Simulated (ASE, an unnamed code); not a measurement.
A thermal frame of CdGeAs2, cell Cd16Ge16As32, brought to this temperature after a much hotter stage, at a temperature that wasn't checked against the liquidus, so perhaps supercooled [in the CHGNet run: it was liquid; mean temperature 1047 K (target 1020 K); density 4.74 g/cm³, volume +18 % from the start crystal's], from MD with the machine-learned potential CHGNet 0.3.0 in ASE at 1020 K. Method: PBE (plane waves, PAW; the unnamed code).

```json
{
  "plane_wave_cutoff": "420 eV",
  "k-points": "one point, (1/4, 1/4, 1/4)",
  "Fermi-Dirac width": "0.088 eV",
  "spin": "not polarised; no spin-orbit coupling"
}
```

A check of the k-sampling: on the last frame of the same run a denser mesh moved the PBE forces by 0.061 eV/Å rms, the static pressure by -0.02 GPa and the free energy by -3 meV/atom. CHGNet's forces on these frames are only 0.74 times the DFT ones, so the liquid was sampled on a softer energy surface than DFT's, and its frames may differ from those of DFT's own dynamics at this temperature.

```xyz
64
Lattice="12.5694 0.0000 0.0000 0.0000 12.5694 0.0000 0.0000 0.0000 11.8711" Properties=species:S:1:pos:R:3 pbc="T T T"
Cd    -1.6095     1.4003     0.2125
Cd     1.2522     4.6936     1.3696
Ge     3.6801     0.2999     6.4331
Ge     0.8317     2.5411     3.3271
As     3.0889    10.2579     2.3611
As     4.7907    10.5063     5.7764
As     1.9599     1.0165     1.7429
As     8.8042     0.8364     3.2870
Cd    -0.5151     5.5550     3.5040
Cd     0.6642    -1.9031    11.5230
Ge     4.2924    -0.6641     8.8189
Ge    -2.7181     5.4017    11.1950
As     0.5178     4.2852     5.5114
As     6.5045     0.4606    14.2273
As     7.1530     4.7966     7.9314
As    -0.7607     3.8197    11.2932
Cd     1.1432     6.1543    -4.2462
Cd    -0.8759     8.0699     1.5451
Ge     4.0957     8.5422     3.5891
Ge     4.0891    12.7709     2.8573
As     8.9796    15.9367     0.0403
As     4.4690    14.4866     4.7185
As    -1.0097    10.6075     1.5415
As     8.4043     8.5660     7.6630
Cd     1.8877     7.6791     9.6966
Cd     1.0804     1.3622     5.8714
Ge     1.3475     9.5590     4.0066
Ge     1.7266     9.2167     7.5124
As     2.4117     7.5156     5.1715
As     1.8756    10.7623     9.2230
As     6.4395     9.9065     8.9934
As    -2.7055    11.8542     8.7263
Cd     3.2006     0.0388    -0.3237
Cd     3.1884     4.3647     4.7985
Ge    12.4106     6.3729    -0.3342
Ge    12.6076    -0.3952     3.0164
As    19.2895     7.3865     0.8978
As     9.2128     5.7858     5.0025
As     8.0427    -0.8982    -1.8273
As    13.0036    -1.0771     5.2403
Cd    10.5246     5.2776     7.3655
Cd     9.5081     2.0315     6.7567
Ge     9.5371    -3.0833    10.2663
Ge     5.7872     6.3931     9.1556
As     3.9680    -3.9834     7.7604
As     9.7642     3.0938    14.2072
As    16.4039     5.9205     8.1238
As     5.9502     4.6675    10.8061
Cd     3.2732     4.5516    -0.7527
Cd     7.1197    10.4243     4.0566
Ge     8.6594     7.8273     2.2461
Ge     8.0450     4.6767     3.2892
As     6.7207    14.7793     4.1147
As     6.3059     9.9212     1.5715
As     5.9887     6.3070     3.2216
As    10.5618     8.1088     4.0958
Cd     9.7757    10.4139     5.5844
Cd     4.6237     3.1071     8.7880
Ge     6.9323     6.0297     5.8531
Ge     7.6905     7.8707    10.0430
As     2.3429     1.5090     9.4844
As    10.7241     9.6092     8.0188
As    11.6506    13.1868     7.7425
As     8.9795    10.2357    13.1617
```

Q: Give the forces on all atoms (eV/Å), the static pressure (no kinetic part).

A: 
```json
[
 {"atom": "Cd1", "Fx Fy Fz": "0.250 -1.038 0.132"},
 {"atom": "Cd2", "Fx Fy Fz": "0.140 -0.342 0.061"},
 {"atom": "Ge3", "Fx Fy Fz": "-0.104 -0.759 0.205"},
 {"atom": "Ge4", "Fx Fy Fz": "-0.406 0.406 -0.351"},
 {"atom": "As5", "Fx Fy Fz": "-0.362 1.272 -1.078"},
 {"atom": "As6", "Fx Fy Fz": "-0.038 -0.336 -0.140"},
 {"atom": "As7", "Fx Fy Fz": "-0.373 -0.249 0.400"},
 {"atom": "As8", "Fx Fy Fz": "0.652 -0.028 0.158"},
 {"atom": "Cd9", "Fx Fy Fz": "-0.277 0.594 -0.192"},
 {"atom": "Cd10", "Fx Fy Fz": "0.353 0.035 -0.240"},
 {"atom": "Ge11", "Fx Fy Fz": "-0.573 0.273 0.432"},
 {"atom": "Ge12", "Fx Fy Fz": "0.458 1.580 -0.752"},
 {"atom": "As13", "Fx Fy Fz": "0.382 -0.371 1.194"},
 {"atom": "As14", "Fx Fy Fz": "0.785 0.121 -0.795"},
 {"atom": "As15", "Fx Fy Fz": "0.313 -1.296 0.079"},
 {"atom": "As16", "Fx Fy Fz": "0.072 0.356 -0.683"},
 {"atom": "Cd17", "Fx Fy Fz": "-1.162 -0.593 -0.985"},
 {"atom": "Cd18", "Fx Fy Fz": "0.161 -0.963 0.327"},
 {"atom": "Ge19", "Fx Fy Fz": "1.415 -0.757 1.300"},
 {"atom": "Ge20", "Fx Fy Fz": "-0.874 -0.716 0.160"},
 {"atom": "As21", "Fx Fy Fz": "-0.850 -1.103 0.028"},
 {"atom": "As22", "Fx Fy Fz": "-1.220 0.090 0.752"},
 {"atom": "As23", "Fx Fy Fz": "-0.506 0.371 -0.470"},
 {"atom": "As24", "Fx Fy Fz": "-0.306 -0.148 -0.002"},
 {"atom": "Cd25", "Fx Fy Fz": "-0.377 -0.072 1.413"},
 {"atom": "Cd26", "Fx Fy Fz": "0.324 0.822 0.377"},
 {"atom": "Ge27", "Fx Fy Fz": "-0.226 -0.573 0.028"},
 {"atom": "Ge28", "Fx Fy Fz": "-1.881 -0.627 -2.001"},
 {"atom": "As29", "Fx Fy Fz": "-0.156 -0.044 -0.194"},
 {"atom": "As30", "Fx Fy Fz": "0.369 1.603 1.132"},
 {"atom": "As31", "Fx Fy Fz": "0.543 0.322 -0.281"},
 {"atom": "As32", "Fx Fy Fz": "1.787 0.185 -1.547"},
 {"atom": "Cd33", "Fx Fy Fz": "0.411 -0.142 -0.492"},
 {"atom": "Cd34", "Fx Fy Fz": "0.060 0.408 -0.031"},
 {"atom": "Ge35", "Fx Fy Fz": "0.279 0.139 -0.317"},
 {"atom": "Ge36", "Fx Fy Fz": "0.261 1.550 -0.664"},
 {"atom": "As37", "Fx Fy Fz": "-0.726 0.147 0.139"},
 {"atom": "As38", "Fx Fy Fz": "1.165 0.580 0.848"},
 {"atom": "As39", "Fx Fy Fz": "-1.396 -0.454 1.193"},
 {"atom": "As40", "Fx Fy Fz": "-0.505 -0.929 1.287"},
 {"atom": "Cd41", "Fx Fy Fz": "0.189 -0.226 0.170"},
 {"atom": "Cd42", "Fx Fy Fz": "0.088 0.334 -0.127"},
 {"atom": "Ge43", "Fx Fy Fz": "0.109 0.615 1.460"},
 {"atom": "Ge44", "Fx Fy Fz": "1.962 0.722 1.203"},
 {"atom": "As45", "Fx Fy Fz": "1.965 -0.068 -1.003"},
 {"atom": "As46", "Fx Fy Fz": "0.053 -0.308 0.751"},
 {"atom": "As47", "Fx Fy Fz": "-1.689 -0.307 -1.066"},
 {"atom": "As48", "Fx Fy Fz": "0.173 -0.724 0.794"},
 {"atom": "Cd49", "Fx Fy Fz": "-0.188 -0.027 0.234"},
 {"atom": "Cd50", "Fx Fy Fz": "0.042 0.219 0.644"},
 {"atom": "Ge51", "Fx Fy Fz": "1.044 0.801 0.294"},
 {"atom": "Ge52", "Fx Fy Fz": "-1.013 -0.469 -0.663"},
 {"atom": "As53", "Fx Fy Fz": "1.563 0.630 -0.382"},
 {"atom": "As54", "Fx Fy Fz": "0.245 -0.403 -0.458"},
 {"atom": "As55", "Fx Fy Fz": "-0.440 0.115 0.100"},
 {"atom": "As56", "Fx Fy Fz": "-0.628 -0.757 -0.175"},
 {"atom": "Cd57", "Fx Fy Fz": "-0.165 0.309 -0.666"},
 {"atom": "Cd58", "Fx Fy Fz": "-0.247 -0.176 0.088"},
 {"atom": "Ge59", "Fx Fy Fz": "-0.288 0.773 -0.769"},
 {"atom": "Ge60", "Fx Fy Fz": "-0.810 -0.713 0.172"},
 {"atom": "As61", "Fx Fy Fz": "0.860 0.297 -0.702"},
 {"atom": "As62", "Fx Fy Fz": "-0.118 -0.177 -0.182"},
 {"atom": "As63", "Fx Fy Fz": "-0.102 0.498 0.262"},
 {"atom": "As64", "Fx Fy Fz": "-0.469 -0.274 -0.413"}
]
```
static pressure (no kinetic part): 0.62 GPa
